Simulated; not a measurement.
Start from WSe2 in the 2H-MoS2 type structure (space group P6_3/mmc, No. 194; a = 3.230 Å, c = 12.411 Å; layered, stacked along the Cartesian z axis).

The values are results of PBEsol-D3(BJ), without spin-orbit coupling, earlier PAW set, not measurements.

Base values:

| Item | Value |
|---|---|
| Lattice parameter a | 3.230 Å |

The change: Pt takes the place of Se on all its sites, then cell and atoms are relaxed.

Tabulated Pauling electronegativity and covalent radius: Se 2.55, 1.20 Å; Pt 2.28, 1.36 Å.

**Question.** What does the calculation give for the lattice parameter a after the change?

**Answer.** The lattice parameter a drops by 0.4499 Å, from 3.230 Å to 2.781 Å.

Whether these cells are dynamically stable was not tested. As relaxed here, Pt2W is a hypothetical phase, not in the database extracts checked. All final runs are without spin polarisation. Pt2W changed shape or symmetry markedly on relaxing and may have left the parent's structure type.
